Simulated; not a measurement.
BeSe: pressure series

The parent structure is BeSe in the zinc blende structure (space group F-43m, No. 216; a = 5.178 Å).

Cell and atoms are relaxed at each pressure.

Calculations: PBE, PAW, 420 eV (no spin-orbit coupling).

Notes on the quantities. enthalpy: H = E + PV relative to the base's energy.

```tsv
variant	electron mass	enthalpy	lattice parameter a
base	0.90 mₑ along k, 0.27 mₑ across (at X)	–	5.178 Å
pressure −2 GPa	0.91 mₑ along k, 0.28 mₑ across (at X)	-0.22 eV/atom	5.226 Å
pressure −1 GPa	0.90 mₑ along k, 0.27 mₑ across (at X)	-0.11 eV/atom	5.201 Å
pressure 0.3 GPa	0.89 mₑ along k, 0.27 mₑ across (at X)	+0.03 eV/atom	5.171 Å
pressure 0.7 GPa	0.89 mₑ along k, 0.27 mₑ across (at X)	+0.08 eV/atom	5.162 Å
pressure 1.5 GPa	0.93 mₑ along k, 0.27 mₑ across (at X)	+0.16 eV/atom	5.145 Å
pressure 3 GPa	0.87 mₑ along k, 0.26 mₑ across (at X)	+0.32 eV/atom	5.114 Å
pressure 5 GPa	0.86 mₑ along k, 0.26 mₑ across (at X)	+0.53 eV/atom	5.076 Å
pressure 7.5 GPa	0.85 mₑ along k, 0.26 mₑ across (at X)	+0.78 eV/atom	5.034 Å
pressure 10 GPa	0.84 mₑ along k, 0.25 mₑ across (at X)	+1.02 eV/atom	4.995 Å
```

The levels and masses belong to the bands next to the band gap. Load acts through the strain it causes; cell and atoms are relaxed under it. Effective masses come from finite differences of ±0.01 Å⁻¹. The 0.93 mₑ at 1.5 GPa stands off the smooth trend of its neighbours and is numerical scatter, not an effect of pressure. Along k means along the line from Γ to the band edge. Whether these cells are dynamically stable was not tested. Competing high-pressure phases were not computed.
